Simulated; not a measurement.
## Lattice parameter c of SnF₄ (I4/mmm, No. 139) at several levels of theory

No measured value is used here.

```
level (code)         value (Å)
-------------------  ---------
LDA                 …
PBE                 …
PBEsol          8.180
PBE-D3(BJ)      8.167
PBE-D4          8.112
r²SCAN          7.867
r²SCAN-D4       7.773
```

**Question.** What belongs in the gaps?

**Answer.** 
- LDA, value (Å): 7.569
- PBE, value (Å): 8.810

The program's density-functional and Hartree–Fock values are scalar-relativistic unless marked +SOC, with PAW data made under PBE.
